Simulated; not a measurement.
**(MgO)2/(ZnO)12 rock salt (001) superlattice on MgO (ZnO held in this type, which need not be the stable form)**

A (001) superlattice of 2 layers of MgO and 12 of ZnO (both in the rock salt type), in-plane lattice that of MgO; the cell holds Mg2O14Zn12 (ZnO held in this type, which need not be the stable form).

The numbers are results of PBE (plane waves to 420 eV, PAW), not measurements. No spin–orbit coupling; PBE gaps are too small against experiment. Its k-point mesh 8×8×1, Fermi–Dirac width 0.01 eV.

The period comes out as 30.84 Å, the in-plane lattice vector is 3.008 Å and the strain of bulk ZnO held on this lattice, in plane and along the normal is -1.76 %, then +2.43 %. The PBE gap of the superlattice over the mesh and listed points off it is 0.87 eV.

```
CELL_PARAMETERS angstrom
      3.00776     0.00000     0.00000
      0.00000     3.00776     0.00000
      0.00000     0.00000    30.83608
ATOMIC_POSITIONS crystal
  Mg 0.00000 0.00000 0.99958
  O  0.50000 0.50000 0.00057
  Mg 0.50000 0.50000 0.06994
  O  0.00000 0.00000 0.06895
  Zn 0.00000 0.00000 0.13987
  O  0.50000 0.50000 0.13941
  Zn 0.50000 0.50000 0.21121
  O  0.00000 0.00000 0.21129
  Zn 0.00000 0.00000 0.28318
  O  0.50000 0.50000 0.28315
  Zn 0.50000 0.50000 0.35505
  O  0.00000 0.00000 0.35505
  Zn 0.00000 0.00000 0.42694
  O  0.50000 0.50000 0.42694
  Zn 0.50000 0.50000 0.49882
  O  0.00000 0.00000 0.49882
  Zn 0.00000 0.00000 0.57070
  O  0.50000 0.50000 0.57070
  Zn 0.50000 0.50000 0.64258
  O  0.00000 0.00000 0.64259
  Zn 0.00000 0.00000 0.71447
  O  0.50000 0.50000 0.71447
  Zn 0.50000 0.50000 0.78634
  O  0.00000 0.00000 0.78637
  Zn 0.00000 0.00000 0.85831
  O  0.50000 0.50000 0.85823
  Zn 0.50000 0.50000 0.92965
  O  0.00000 0.00000 0.93011
```
